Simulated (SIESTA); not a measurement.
A short convergence ladder for BAs (R3m, 2 atoms in the cell)

```xyz
2
Lattice="0.0000 2.3828 2.3828 2.3828 0.0000 2.3828 2.3828 2.3828 0.0000" Properties=species:S:1:pos:R:3 pbc="T T T"
B      0.0289     0.0289     0.0289
As     1.1914     1.1914     1.1914
```

Base method: GGA PBE, numerical atomic orbitals DZP, PseudoDojo PBE standard norm-conserving potentials (rewritten from UPF to PSML) (SIESTA).

Base settings: XC.functional = GGA; XC.authors = PBE; potentials = PseudoDojo PBE standard; PAO.BasisSize = DZP; PAO.EnergyShift = 0.005 Ry; MeshCutoff = 400 Ry; kgrid.MonkhorstPack = 4 4 4; OccupationFunction = FD; ElectronicTemperature = 20 meV; MaxSCFIterations = 150.

**The width of Fermi-Dirac smearing**

The mesh stays at the base's, so the ladder's end is converged at best in this setting alone.

Only quantities that move along the ladder and can be compared are tabulated.

```tsv
ElectronicTemperature	free energy less the last step's (meV/atom)	pressure (GPa)	largest difference of a force vector from the last step's (eV/Å)	gap on the mesh (eV)
1000 meV	-229.82	11.80	0.265	1.447
500 meV	-24.18	8.62	0.115	1.426
200 meV	-0.65	8.43	0.016	1.416
100 meV	0.00	8.44	0.000	1.415
```

Widest ElectronicTemperature that holds the gap on the mesh within 0.01 eV of the last step, with all finer ones: 200 meV; the step before is off by 0.011 eV.

Widest ElectronicTemperature that holds the free energy within 2 meV/atom of the last step, with all finer ones: 200 meV; the step before is off by 24 meV/atom.

Widest ElectronicTemperature that holds the forces within 0.02 eV/Å: not settled: the last two steps still differ by 0.016 eV/Å, over half the tolerance, so the ladder does not show it.

On the base run: the starting cell has typed, rounded lattice constants, without a prior relaxation at this level. Its lattice was rescaled by up to half a per cent. One atom was moved a little off its site on purpose. Values carry the incompleteness of an atom-centred basis. In the base run, with a pressure of about 8 GPa the cell is away from its equilibrium volume at this level. Another mesh or the band path of this cell gives a smaller gap, so this value is not converged in the mesh.
